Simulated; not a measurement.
Input:

```
Mo
1.0
    3.12953     0.00000     0.00000
    0.00000     3.12953     0.00000
    1.56477    -1.56477     1.59194
Mo
1
Direct
  0.00000   0.00000   0.00000
```

No spin polarisation.

The values are results of PBE, no spin-orbit coupling, not measurements. k-mesh 29×29×29 (Γ-centred); smearing 0.1 eV (Fermi–Dirac).

### Question
Predict the pressure, band gap and space group.

### Answer
The pressure (mean of the normal stresses, compression positive) comes out as 3.5 GPa, the band gap is zero and the space group comes out as I4/mmm (No. 139).

The cells carry an imposed strain or load. No phonon test of stability was made. All final runs are without spin polarisation. The cell was made from Mo in the bcc (W type) structure (space group Im-3m, No. 229) by this change: biaxial strain −1.00 %, plane normal [001], relaxed out of plane.
